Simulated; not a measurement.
**PBE against r2SCAN: NaMgF3, pressure 3 GPa**

Start from NaMgF₃ in the cubic perovskite structure (space group Pm-3m, No. 221; a = 3.955 Å; a cell from a computed database, its experimental status unchecked).

(Cell as relaxed with PBE.)

Levels (PAW): PBE (420 eV, no SOC); r2SCAN (500 eV, no SOC).

Each level relaxes its own structure.

```tsv
base	PBE	r2SCAN
volume per atom	12.37 Å³	11.75 Å³
lattice parameter a	3.955 Å	3.887 Å
band gap	5.92 eV	7.07 eV
```

Modification: a hydrostatic pressure of 3 GPa.

```tsv
quantity	PBE	r2SCAN
mean gap deformation potential ΔEg/Δln V	-4.7 eV	-5.0 eV
electron mass	0.55 mₑ (at Γ)	0.56 mₑ (at Γ)
```

PBE's mean gap deformation potential ΔEg/Δln V lies 0.35 eV above r2SCAN's. Neither level is exact; r2SCAN is the comparison here, not a measurement.

Load acts through the strain it causes; cell and atoms are relaxed under it. Effective masses come from finite differences of ±0.01 Å⁻¹. No phonon test of stability was made. Many cubic perovskites are stable only at high temperature; tilts and polar distortions were not tested.
